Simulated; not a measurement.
**AlP: response to strain**

Base system: AlP in the zinc blende structure (space group F-43m, No. 216; a = 5.508 Å). Axes: x, y, z lie along the cube axes.

Strains are applied to the cell and any free atomic positions relax; under biaxial strain the out-of-plane vector relaxes too.

Computed with PBE/PAW, spin-orbit coupling left out.

Notes on the quantities. pressure: mean of the normal stresses, compression positive.

| change | pressure | band gap | smallest direct gap | gap character |
|---|---|---|---|---|
| base | 0.00 GPa | 1.63 eV | 3.09 eV | – |
| biaxial strain +1.86 %, plane normal [001], relaxed out of plane | -1.49 GPa | 1.44 eV | 2.81 eV | indirect, Γ → M |
| biaxial strain +0.78 %, plane normal [111], relaxed out of plane | -0.93 GPa | ? | 2.92 eV | indirect, Γ → F |
| uniaxial strain ε_yy = +2.12 % | ? | 1.60 eV | 2.87 eV | indirect, Γ → X |
| uniaxial strain ε_zz = +0.81 % | -0.66 GPa | 1.62 eV | 3.00 eV | indirect, Γ → X |
| tensor shear ε_xz = −1.01 % | 0.00 GPa | 1.53 eV | 2.98 eV | indirect, Γ → X |

Some entries are withheld; estimate them.


- biaxial strain +0.78 %, plane normal [111], relaxed out of plane, band gap: 1.59 eV
- uniaxial strain ε_yy = +2.12 %, pressure: -1.68 GPa

Whether these cells are dynamically stable was not tested. k-point labels follow each cell's own Brillouin zone.
